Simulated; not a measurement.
Antifluorite Na2O, treated with dielectric-dependent PBE hybrid (PAW).

Numerical settings: plane-wave cutoff 460 eV, 8×8×8 k mesh, Fermi–Dirac smearing 0.01 eV, scalar-relativistic PAW data made under PBE.

The cell has the measured lattice: a = 5.5500 Å, b = 5.5500 Å, c = 5.5500 Å, α = 90.00°, β = 90.00°, γ = 90.00°.

Q: Predict the band gap.

A: 
- band gap = 4.61 eV (direct)

Note: cell and atoms aren't relaxed at this level (pressure -1.6 GPa).
